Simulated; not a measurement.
# MoS2: pressure series

The parent structure is MoS₂ in the 2H-MoS2 type structure (space group P6_3/mmc, No. 194; layered, stacked along the Cartesian z axis).

Space group P6₃/mmc (No. 194); a = b = 3.109 Å, c = 11.709 Å, α = β = 90.00°, γ = 120.00°

```json
[
 {"atom": "Mo", "site": "2c", "symmetry": "-6m2", "x": "0.3333", "y": "0.6667", "z": "0.2500"},
 {"atom": "S", "site": "4f", "symmetry": "3m.", "x": "0.6667", "y": "0.3333", "z": "0.1165"}
]
```

Cell and atoms are relaxed at each pressure.

Levels (PAW, earlier PAW set): PBEsol-D3(BJ) (420 eV, no spin-orbit coupling); r2SCAN (500 eV, no spin-orbit coupling); PBEsol+SOC (420 eV, noncollinear with spin-orbit coupling).

Band gaps by level, all at the geometries relaxed with PBEsol-D3(BJ):

```json
[
 {"case": "base", "PBEsol-D3(BJ)": "0.52 eV", "r2SCAN": "0.68 eV", "PBEsol+SOC": "0.52 eV"},
 {"case": "pressure −1 GPa", "PBEsol-D3(BJ)": "0.60 eV", "r2SCAN": "0.75 eV", "PBEsol+SOC": "0.59 eV"},
 {"case": "pressure 3 GPa", "PBEsol-D3(BJ)": "0.36 eV", "r2SCAN": "0.51 eV", "PBEsol+SOC": "0.35 eV"},
 {"case": "pressure 7 GPa", "PBEsol-D3(BJ)": "0.18 eV", "r2SCAN": "0.33 eV", "PBEsol+SOC": "0.18 eV"},
 {"case": "pressure 15 GPa", "PBEsol-D3(BJ)": "zero", "r2SCAN": "zero", "PBEsol+SOC": "zero"},
 {"case": "pressure 30 GPa", "PBEsol-D3(BJ)": "zero", "r2SCAN": "zero", "PBEsol+SOC": "zero"},
 {"case": "pressure 50 GPa", "PBEsol-D3(BJ)": "zero", "r2SCAN": "zero", "PBEsol+SOC": "zero"},
 {"case": "pressure 100 GPa", "PBEsol-D3(BJ)": "zero", "r2SCAN": "zero", "PBEsol+SOC": "zero"}
]
```

Single points use the geometry relaxed with PBEsol-D3(BJ). The mesh was chosen for an insulator and is coarse for the gapless case. Differences between runs with and without spin-orbit coupling are approximate. Load acts through the strain it causes; cell and atoms are relaxed under it. Whether these cells are dynamically stable was not tested. No other phases were tried under pressure. The runs without spin-orbit coupling are not spin-polarised. Gaps under 0.05 eV, about the width of the smearing, are given as zero. A zero or small gap of MoS2 under pressure 7 GPa, MoS2 under pressure 15 GPa and MoS2 under pressure 30 GPa can be the functional's error rather than a property of the material.
